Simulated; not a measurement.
This concerns the energy change on adding K to slab B from K (bcc). Reaction: cell B + K (bcc) → cell A. A negative value means that the right-hand side lies lower.

Cell A: a layer of MoS2 (R3m), 50 atoms, hexagonal cell of 12.61 Å (137.8 Å²), symmetry Cm within 0.02 Å, 5.6 Å thick under 16 Å of vacuum, in-plane vectors held at the crystal's; planes from bottom to top: S16 | Mo16 | S16 | K2, its two faces unlike (dipole correction applied); added, foreign or displaced atoms, above the top plane: two times K bound to 3 S at 2.96–3.03 Å; the host is a cell whose start was taken from, or built on, an entry of a structure database, and that this text hasn't matched to a measured one; against B it holds K more, on a cell with 16 atoms a plane; spin state with PBE: run without spin, k-point mesh 2×2×1.
```yaml
crystal:
  lattice:
    - [12.61251, 0.00000, 0.00000]
    - [-6.30625, 10.92275, 0.00000]
    - [0.00000, 0.00000, 21.40747]
  atoms:
    - { symbol: S, position: [0.16900, 0.08493, 0.37063] }
    - { symbol: Mo, position: [0.08383, 0.16746, 0.44323] }
    - { symbol: S, position: [0.16901, 0.08326, 0.51560] }
    - { symbol: S, position: [0.16858, 0.33492, 0.37029] }
    - { symbol: Mo, position: [0.08213, 0.41926, 0.44255] }
    - { symbol: S, position: [0.16919, 0.33732, 0.51507] }
    - { symbol: S, position: [0.16614, 0.58463, 0.36909] }
    - { symbol: Mo, position: [0.08314, 0.66750, 0.44286] }
    - { symbol: S, position: [0.16604, 0.58469, 0.51614] }
    - { symbol: S, position: [0.16674, 0.83402, 0.36955] }
    - { symbol: Mo, position: [0.08203, 0.91475, 0.44301] }
    - { symbol: S, position: [0.16632, 0.83324, 0.51645] }
    - { symbol: S, position: [0.41586, 0.08516, 0.37044] }
    - { symbol: Mo, position: [0.33935, 0.17816, 0.44342] }
    - { symbol: S, position: [0.41640, 0.08506, 0.51620] }
    - { symbol: S, position: [0.41749, 0.33362, 0.36385] }
    - { symbol: Mo, position: [0.33965, 0.41110, 0.44280] }
    - { symbol: S, position: [0.41643, 0.33466, 0.52373] }
    - { symbol: S, position: [0.41578, 0.58215, 0.37032] }
    - { symbol: Mo, position: [0.33154, 0.66874, 0.44256] }
    - { symbol: S, position: [0.41334, 0.58145, 0.51504] }
    - { symbol: S, position: [0.41714, 0.83507, 0.36930] }
    - { symbol: Mo, position: [0.33233, 0.91608, 0.44321] }
    - { symbol: S, position: [0.41706, 0.83433, 0.51656] }
    - { symbol: S, position: [0.66604, 0.08465, 0.36953] }
    - { symbol: Mo, position: [0.58310, 0.16755, 0.44324] }
    - { symbol: S, position: [0.66611, 0.08462, 0.51644] }
    - { symbol: S, position: [0.66549, 0.33472, 0.37042] }
    - { symbol: Mo, position: [0.57299, 0.41162, 0.44344] }
    - { symbol: S, position: [0.66565, 0.33418, 0.51622] }
    - { symbol: S, position: [0.66576, 0.58188, 0.37062] }
    - { symbol: Mo, position: [0.58323, 0.66697, 0.44323] }
    - { symbol: S, position: [0.66743, 0.58182, 0.51559] }
    - { symbol: S, position: [0.66621, 0.83311, 0.36980] }
    - { symbol: Mo, position: [0.58352, 0.91813, 0.44295] }
    - { symbol: S, position: [0.66702, 0.83510, 0.51589] }
    - { symbol: S, position: [0.91772, 0.08453, 0.36976] }
    - { symbol: Mo, position: [0.83261, 0.16715, 0.44294] }
    - { symbol: S, position: [0.91576, 0.08375, 0.51589] }
    - { symbol: S, position: [0.91570, 0.33361, 0.36934] }
    - { symbol: Mo, position: [0.83448, 0.41835, 0.44319] }
    - { symbol: S, position: [0.91644, 0.33371, 0.51648] }
    - { symbol: S, position: [0.91662, 0.58398, 0.36953] }
    - { symbol: Mo, position: [0.83587, 0.66868, 0.44300] }
    - { symbol: S, position: [0.91740, 0.58436, 0.51646] }
    - { symbol: S, position: [0.91653, 0.83420, 0.36910] }
    - { symbol: Mo, position: [0.83363, 0.91717, 0.44295] }
    - { symbol: S, position: [0.91648, 0.83426, 0.51709] }
    - { symbol: K, position: [0.57817, 0.65783, 0.62497] }
    - { symbol: K, position: [0.09321, 0.17253, 0.62499] }
```

Cell B: a layer of MoS2 (R3m), 49 atoms, hexagonal cell of 12.61 Å (137.8 Å²), symmetry P3m1 within 0.02 Å, 5.6 Å thick under 16 Å of vacuum, in-plane vectors held at the crystal's; planes from bottom to top: S16 | Mo16 | S16 | K, its two faces unlike (dipole correction applied); added, foreign or displaced atoms, above the top plane: K bound to 3 S at 3.05 Å; the host is a cell whose start was taken from, or built on, an entry of a structure database, and that this text hasn't matched to a measured one; spin state with PBE: no moments, k-point mesh 2×2×1.
```
CELL_PARAMETERS angstrom
     12.61251     0.00000     0.00000
     -6.30625    10.92275     0.00000
      0.00000     0.00000    21.40747
ATOMIC_POSITIONS crystal
  S  0.16689 0.08311 0.36963
  Mo 0.08339 0.16661 0.44268
  S  0.16669 0.08331 0.51600
  S  0.16673 0.33321 0.36937
  Mo 0.08297 0.41649 0.44262
  S  0.16647 0.33310 0.51582
  S  0.16673 0.58353 0.36937
  Mo 0.08339 0.66678 0.44268
  S  0.16647 0.58338 0.51582
  S  0.16689 0.83379 0.36963
  Mo 0.08246 0.91623 0.44291
  S  0.16669 0.83339 0.51600
  S  0.41621 0.08311 0.36963
  Mo 0.33377 0.16754 0.44291
  S  0.41661 0.08331 0.51600
  S  0.41642 0.33285 0.36897
  Mo 0.33354 0.41534 0.44261
  S  0.41656 0.33313 0.51654
  S  0.41667 0.58333 0.36963
  Mo 0.33354 0.66820 0.44261
  S  0.41471 0.58236 0.51548
  S  0.41642 0.83358 0.36897
  Mo 0.33377 0.91623 0.44291
  S  0.41656 0.83344 0.51654
  S  0.66647 0.08327 0.36937
  Mo 0.58322 0.16661 0.44268
  S  0.66662 0.08353 0.51582
  S  0.66647 0.33321 0.36937
  Mo 0.58180 0.41534 0.44261
  S  0.66662 0.33310 0.51582
  S  0.66667 0.58333 0.36963
  Mo 0.58333 0.66667 0.44286
  S  0.66764 0.58236 0.51548
  S  0.66667 0.83333 0.36963
  Mo 0.58180 0.91646 0.44261
  S  0.66764 0.83529 0.51548
  S  0.91679 0.08327 0.36937
  Mo 0.83351 0.16703 0.44262
  S  0.91690 0.08353 0.51582
  S  0.91667 0.33333 0.36927
  Mo 0.83351 0.41649 0.44262
  S  0.91667 0.33333 0.51589
  S  0.91679 0.58353 0.36937
  Mo 0.83466 0.66820 0.44261
  S  0.91690 0.58338 0.51582
  S  0.91715 0.83358 0.36897
  Mo 0.83466 0.91646 0.44261
  S  0.91687 0.83344 0.51654
  K  0.58333 0.66667 0.62906
```

Reference: K (bcc, Im-3m), 1 atom in the cell, k-point mesh 16×16×16 on the run's own vectors. Conventional cell: a = b = c = 5.1737 Å, α = β = γ = 90.00°.

Plane-wave PAW calculations with the program, its default PAW set, cutoff 420 eV. The structures are at rest with PBE+D3(BJ), within the held lattices; other levels are single points on them. Neutral cells; Fermi-Dirac smearing of at most 0.10 eV in the solids, energies taken to zero width. The lattices are those relaxed with PBE+D3(BJ), so at other levels the solids can be strained, which adds to the spread. Larger cells are relaxed from a start prepared with the learned potential CHGNet till forces fall under 0.03 eV/Å, which some starts already meet. A dispersion term (D3(BJ), or D4 for r2SCAN) was computed beside these levels and is taken off wherever the name lacks it. Space groups of crystals are read within 0.01 Å. No zero-point or thermal terms. No structure search was made; lower ones may exist. No Hubbard U is applied. Values are for these cell sizes.

Problem. What is the computed value (PBE+D3(BJ))?

Solution. -0.28 eV, for cell B + K (bcc) → cell A.

Problem. What do the other levels give, and how wide is the spread?

Solution. 
| Functional | value (eV) | less PBE+D3(BJ) |
|---|---|---|
| PBE | -0.06 | 0.22 |

The levels shown span 0.22 eV, from PBE+D3(BJ) (-0.28) to PBE (-0.06).
